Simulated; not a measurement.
Start from ZrS$_{2}$ in the CdI2 type structure (space group P-3m1, No. 164; a = 3.635 Å, c = 5.720 Å; layered, stacked along the Cartesian z axis). Axes: x lies along a and z along c of the hexagonal cell.

Modification: the cell is compressed by 4.52 % along x with no lateral relaxation, atoms relaxed at fixed cell.

Levels (PAW): PBE-D3(BJ) (420 eV, no spin-orbit coupling); PBE+SOC (420 eV, noncollinear with spin-orbit coupling).

The geometry is relaxed with PBE-D3(BJ).

| Property | Value |
|---|---|
| PBE-D3(BJ) valence-band top at Γ | 0.00, -0.04, -0.30 eV |
| PBE-D3(BJ) band gap | 0.30 eV |
| PBE-D3(BJ) gap character | indirect, Γ → M₂ |

### Question
Predict the valence-band top at Γ, band gap and gap character from PBE+SOC.

### Answer
The valence-band top at Γ (three highest Kramers pairs, from the VBM) goes from 0.00, -0.04, -0.30 eV to 0.00, -0.08, -0.34 eV; the band gap drops by 0.024 eV (0.30 eV → 0.27 eV); the gap character remains indirect, Γ → M₂.

Single points use the geometry relaxed with PBE-D3(BJ). Differences between runs with and without spin-orbit coupling are approximate. The cells carry an imposed strain or load. Stability against distortions was not tested. A zero or small gap of ZrS2 under uniaxial strain ε_xx = −4.52 % can be the functional's error rather than a property of the material. Labels are those of the standard path for the cell's own space group.
